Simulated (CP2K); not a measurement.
CP2K is run on TiPbO₃ (Pm-3m, 5 atoms in the cell), and the run fails. The aim is a self-consistent single point with DFT PBE, GPW, DZVP-MOLOPT-SR-GTH basis, GTH-PBE potentials (GTH_POTENTIALS).

Cell that was meant: a = 3.9691 Å, b = 3.9691 Å, c = 3.9691 Å, α = 90.00°, β = 90.00°, γ = 90.00°.

Part of the input:

```
  METHOD Quickstep
  STRESS_TENSOR ANALYTICAL
  &DFT
    BASIS_SET_FILE_NAME BASIS_MOLOPT_SR
    POTENTIAL_FILE_NAME GTH_POTENTIALS
    &QS
      METHOD GPW
```

Output, abridged:

```
 GLOBAL| Method name                                                        CP2K
 GLOBAL| Project name                                                       calc
 GLOBAL| Run type                                                   ENERGY_FORCE

 *******************************************************************************
 *   ___                                                                       *
 *  /   \                                                                      *
 * [ABORT]                                                                     *
 *  \___/   The specified OLD file <BASIS_MOLOPT_SR> cannot be opened. It does *
 *    |      not exist. *
 *  O/|
 * /| |
 * / \                                                   common/cp_files.F:406 *
 *******************************************************************************

 ===== Routine Calling Stack =====

            3 read_qs_kind
            2 create_qs_kind_set
            1 CP2K
Abort(1) on node 0 (rank 0 in comm 0): application called MPI_Abort(MPI_COMM_WORLD, 1) - process 0
```

Task: From the messages shown, name the fault and mend the input.

Result: The fault is a potential or basis that cannot be found. The input names a file or set that is not where the program looks, or that does not exist under that name. To fix it, correct the name or place the file. The program stopped before any SCF iteration.

The sound input it was made from differs as follows (other fixes are possible):
```diff
-    BASIS_SET_FILE_NAME BASIS_MOLOPT_SR
+    BASIS_SET_FILE_NAME BASIS_MOLOPT
```

With that input, the run converged in 16 iterations: free energy E − TS -2995.2967 eV; top of the valence band (on the code's own zero) 6.25 eV; gap on the k-point mesh 1.62 eV; pressure 0.12 GPa (DFT PBE, GPW, DZVP-MOLOPT-SR-GTH basis, GTH-PBE potentials (GTH_POTENTIALS)).

On the sound input: the starting cell comes from a database of computed structures (which also holds hypothetical and non-ambient phases and stackings), without a prior relaxation at this level. Spin-orbit coupling is off. Values carry the incompleteness of an atom-centred basis.
